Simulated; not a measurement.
**A computed series for TaN: response to strain**

Base system: TaN in the rock salt structure (space group Fm-3m, No. 225; a = 4.4170 Å). Axes: x, y, z lie along the cube axes.

Strains are applied to the cell and any free atomic positions relax; under biaxial strain the out-of-plane vector relaxes too.

Level of theory: PBE, PAW, cutoff 420 eV, spin-orbit coupling left out.

Notes on the quantities. pressure: mean of the normal stresses, compression positive; energy relative to the base: free energy F.

| case | volume per atom | pressure | energy relative to the base |
|---|---|---|---|
| base | 10.77 Å³ | 0.0 GPa | 0 meV/atom |
| biaxial strain −0.76 %, plane normal [001], relaxed out of plane | 10.64 Å³ | 4.2 GPa | +3.2 meV/atom |
| biaxial strain +1.49 %, plane normal [001], relaxed out of plane | 11.03 Å³ | -7.1 GPa | +11 meV/atom |
| isotropic strain −0.56 % | 10.59 Å³ | 5.8 GPa | +3.2 meV/atom |
| isotropic strain +0.31 % | 10.87 Å³ | -3.0 GPa | +1.0 meV/atom |
| uniaxial strain ε_yy = −1.83 % | 10.58 Å³ | 6.6 GPa | +8.5 meV/atom |

Without a gap, meshes like the base's 18×18×18 leave anisotropic stresses uncertain by several tenths of a GPa, and small strain energies with them. No phonon test of stability was made. The final runs are not spin-polarised. This is not the structure that TaN has at room temperature and ambient pressure.
